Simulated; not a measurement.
Here is the system:

End structure of a thin layer of composition TaS2 (3 atoms a cell, 3.0 Å from the lowest to the highest atom), built from the crystal TaS2 of space group 164, at the in-plane lattice given:

```xyz
3
Lattice="3.3829 0.0000 0.0000 -1.6914 2.9296 0.0000 0.0000 0.0000 20.5000" Properties=species:S:1:pos:R:3 pbc="T T T"
S      1.6914     0.9765     7.9914
Ta     0.0000     0.0000     9.5156
S      0.0000     1.9531    11.0398
```

Slab: 3 atoms; k 12x12x1, smearing 0.1 eV, dipole-corrected; all atoms relaxed; held to the start's symmetry, so lower structures may exist; no spin, no spin-orbit, no U.

Q: Give the work function of the top face at the level PBE with D3(BJ) dispersion.

A: 5.07 eV
